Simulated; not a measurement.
The reference is AlAs in the zinc blende structure (space group F-43m, No. 216).

```yaml
crystal:
  lattice:
    - [0.00000, 2.83713, 2.83713]
    - [2.83713, 0.00000, 2.83713]
    - [2.83713, 2.83713, 0.00000]
  atoms:
    - { symbol: As, position: [0.75000, 0.75000, 0.75000] }
    - { symbol: Al, position: [0.00000, 0.00000, 0.00000] }
```

Cartesian axes are those of the cell as printed.

Levels (PAW, earlier PAW set): PBEsol (420 eV, no SOC); r2SCAN (500 eV, no spin-orbit coupling).

Its gap is 1.34 eV with PBEsol and 1.81 eV with r2SCAN.

Now apply this change: the cell is compressed by 2.15 % along x with no lateral relaxation; the atoms relax in the strained cell.

With PBEsol the gap becomes 1.17 eV.

**Question.** If the r2SCAN correction stayed the same, what would the r2SCAN gap be, and what does the r2SCAN run give?

**Answer.** A rigid correction of +0.47 eV gives 1.64 eV. The r2SCAN run gives 1.63 eV, so the two effects roughly add.

Single points use the geometry relaxed with PBEsol. No phonon test of stability was made.
